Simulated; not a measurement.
An input (plane-wave PAW DFT at the PBE level (420 eV), no spin-orbit coupling):

Input:
```yaml
crystal:
  lattice:
    - [4.1557621377, 0, 0]
    - [0, 4.1557621377, 0]
    - [0, 0, 4.2314744034]
  atoms:
    - { symbol: Ba, position: [0, 0, 0] }
    - { symbol: Hf, position: [0.5, 0.5, 0.5] }
    - { symbol: O, position: [0.5, 0, 0.5] }
    - { symbol: O, position: [0, 0.5, 0.5] }
    - { symbol: O, position: [0.5, 0.5, 0] }
basis: { ecutwfc: 420, ecutrho_ratio: 4, xc_grid: 2, fft_grid_basis: typed }
kpoints: { mp_grid: { grid: [8, 8, 8] } }
hamiltonian:
  xc: pbe
  dispersion: none
  pseudopotentials: { kind: paw }
scf: { occupations: { method: fermi_dirac, width: 0.05 } }
relax: { f_tol: 0.005, max_steps: 50, cell: { stress_tol: 0.01, fix: [a, b, gamma] } }
output: { forces: true, stress: true }
checkpoint: { write: state.ck, write_every: 1000 }
```

Problem. Which symmetry and how many k-points will the program report, and about how many plane waves at Γ?

Solution. Space group P4/mmm (ITA 123) with 16 operations, k-points 75 of 512, and 1383 plane waves at Γ.

Problem. And the final pressure?

Solution. 2.96 GPa (compression positive).

The cells carry an imposed strain or load. Whether these cells are dynamically stable was not tested. The cell was made from BaHfO3 in the cubic perovskite structure (space group Pm-3m, No. 221) by this change: biaxial strain −1.20 %, plane normal [001], relaxed out of plane.
